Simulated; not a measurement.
**Pressure series in Co3W**

The reference is Co₃W (space group P6_3/mmc, No. 194; a = 5.046 Å, c = 4.045 Å; weakly magnetic (sensitive to the mesh)).

Cell and atoms are relaxed at each pressure.

All numbers come from DFT with PBEsol, PAW potentials and a 420 eV plane-wave cutoff, no SOC.

```json
[
 {"pressure (GPa)": "0", "volume per atom (Å³/atom)": "11.147"},
 {"pressure (GPa)": "0.3", "volume per atom (Å³/atom)": "11.136"},
 {"pressure (GPa)": "0.7", "volume per atom (Å³/atom)": "?"},
 {"pressure (GPa)": "1.5", "volume per atom (Å³/atom)": "11.093"},
 {"pressure (GPa)": "3", "volume per atom (Å³/atom)": "11.041"},
 {"pressure (GPa)": "5", "volume per atom (Å³/atom)": "10.972"}
]
```

Fit the third-order Birch–Murnaghan form P(V) = (3B₀/2)[(V₀/V)^(7/3) − (V₀/V)^(5/3)]·[1 + (3/4)(B₀′ − 4)((V₀/V)^(2/3) − 1)] (squares taken in P) to the rows shown and predict the withheld row.

Least squares on the printed values gives V₀ = 11.147 Å³/atom, B₀ = 309 GPa, B₀′ = 2.8; this predicts 11.122 Å³/atom, and the run gives 11.121 Å³/atom, in agreement.

Other magnetic orders, which the real material may have, were not ruled out. Load acts through the strain it causes; cell and atoms are relaxed under it. Whether these cells are dynamically stable was not tested. Competing high-pressure phases were not computed. Seeded moments were not kept for the base.
